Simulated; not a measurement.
(SrTiO3)2/(BaTiO3)6 cubic perovskite (001) superlattice on KTaO3 (BaTiO3 held in this type, which need not be the stable form; untilted and non-polar, as the cell's symmetry holds it, where a distortion can lie lower), space group P4/mmm.

The geometry comes from a PBE relaxation.

```
CELL_PARAMETERS angstrom
      4.02460     0.00000     0.00000
      0.00000     4.02460     0.00000
      0.00000     0.00000    31.85979
ATOMIC_POSITIONS crystal
  Sr 0.00000 0.00000 0.99958
  O  0.50000 0.50000 0.99951
  Ti 0.50000 0.50000 0.06051
  O  0.50000 0.00000 0.06051
  O  0.00000 0.50000 0.06051
  Sr 0.00000 0.00000 0.12144
  O  0.50000 0.50000 0.12151
  Ti 0.50000 0.50000 0.18225
  O  0.50000 0.00000 0.18141
  O  0.00000 0.50000 0.18141
  Ba 0.00000 0.00000 0.24530
  O  0.50000 0.50000 0.24548
  Ti 0.50000 0.50000 0.30837
  O  0.50000 0.00000 0.30834
  O  0.00000 0.50000 0.30834
  Ba 0.00000 0.00000 0.37144
  O  0.50000 0.50000 0.37144
  Ti 0.50000 0.50000 0.43445
  O  0.50000 0.00000 0.43445
  O  0.00000 0.50000 0.43445
  Ba 0.00000 0.00000 0.49749
  O  0.50000 0.50000 0.49749
  Ti 0.50000 0.50000 0.56051
  O  0.50000 0.00000 0.56051
  O  0.00000 0.50000 0.56051
  Ba 0.00000 0.00000 0.62353
  O  0.50000 0.50000 0.62354
  Ti 0.50000 0.50000 0.68657
  O  0.50000 0.00000 0.68657
  O  0.00000 0.50000 0.68657
  Ba 0.00000 0.00000 0.74958
  O  0.50000 0.50000 0.74958
  Ti 0.50000 0.50000 0.81265
  O  0.50000 0.00000 0.81268
  O  0.00000 0.50000 0.81268
  Ba 0.00000 0.00000 0.87572
  O  0.50000 0.50000 0.87554
  Ti 0.50000 0.50000 0.93877
  O  0.50000 0.00000 0.93961
  O  0.00000 0.50000 0.93961
```

These are HSE06 (plane waves to 420 eV, PAW) values and carry that method's errors. Scalar-relativistic, without spin–orbit coupling; the runs are not spin-polarised. Its k-point mesh 4×4×1, Fermi–Dirac width 0.01 eV. HSE06 ran on meshes of its own (4×4×1); its edges and gaps are taken over the mesh and over extra points off it, mostly where PBE has its edges.

List the levels next to the gap at (0.500, 0.500, 0.000) of this cell's own (folded) zone, from the top of the valence band (the table ends after a fixed count of bands, which can cut a degenerate set).


| band | E − E_v (eV) |
|---|---|
| v4 | -0.057 |
| v3 | -0.016 |
| v2 | -0.016 |
| v1 | 0.000 |
| c1 | 4.989 |
| c2 | 4.989 |
| c3 | 5.082 |
| c4 | 5.082 |
